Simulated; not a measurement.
# NiP, pressure series

Consider NiP (space group Pbca, No. 61; non-magnetic).

```
NiP
1.0
    4.80269     0.00000     0.00000
    0.00000     6.87205     0.00000
    0.00000     0.00000     5.93968
Ni P
8 8
Direct
  0.98539   0.09933   0.30594
  0.01461   0.90067   0.69406
  0.51461   0.90067   0.80594
  0.48539   0.09933   0.19406
  0.48539   0.40067   0.69406
  0.51461   0.59933   0.30594
  0.01461   0.59933   0.19406
  0.98539   0.40067   0.80594
  0.82454   0.38258   0.44090
  0.17546   0.61742   0.55910
  0.67546   0.61742   0.94090
  0.32454   0.38258   0.05910
  0.32454   0.11742   0.55910
  0.67546   0.88258   0.44090
  0.17546   0.88258   0.05910
  0.82454   0.11742   0.94090
```

Cell and atoms are relaxed at each pressure.

Level of theory: PBEsol (PAW, no SOC).

| P (GPa) | V (Å³/atom) |
|---|---|
| -2.00 | 12.399 |
| -1.00 | 12.323 |
| 0.30 | 12.231 |
| 0.71 | 12.204 |
| 1.51 | 12.149 |
| 3.00 | 12.049 |
| 5.00 | 11.924 |
| 7.50 | 11.777 |
| 10.00 | 11.640 |

A third-order Birch–Murnaghan fit to these points gives V₀ = 12.25 Å³/atom, B₀ = 173 GPa and B₀′ = 4.7. At pressure 10 GPa the volume is 95.0 % of V₀.

Load acts through the strain it causes; cell and atoms are relaxed under it. Stability against distortions was not tested. No other phases were tried under pressure. Starting moments died away, wholly or in part, for the base; another magnetic solution may exist. The final runs are not spin-polarised.
